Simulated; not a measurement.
The structure below was relaxed with PBEsol (plane waves to 420 eV, PAW, scalar-relativistic without spin-orbit coupling).

```
CELL_PARAMETERS angstrom
     -2.17075     2.17075     8.58422
      2.17075    -2.17075     8.58422
      2.17075     2.17075    -8.58422
ATOMIC_POSITIONS crystal
  Zn 0.00000 0.00000 0.00000
  Zn 0.75000 0.25000 0.50000
  Si 0.50000 0.50000 0.00000
  Si 0.25000 0.75000 0.50000
  Hg 0.37500 0.37423 0.49923
  Hg 0.87500 0.87577 0.50077
  Hg 0.12423 0.62500 0.99923
  Hg 0.62577 0.12500 0.00077
```

### Question
Find the space group and the Wyckoff positions.

### Answer
Space group I-42d (No. 122); a = b = 4.3415 Å, c = 17.1684 Å, α = β = γ = 90.00°

```csv
atom,site,symmetry,x,y,z
Zn,4a,-4..,0.0000,0.0000,0.0000
Si,4b,-4..,0.0000,0.0000,0.5000
Hg,8d,.2.,0.2492,0.2500,0.1250
```

A substituted structure can be a hypothetical phase: it was relaxed in the symmetry of its start and not tested for stability.

The program is a first-principles code.
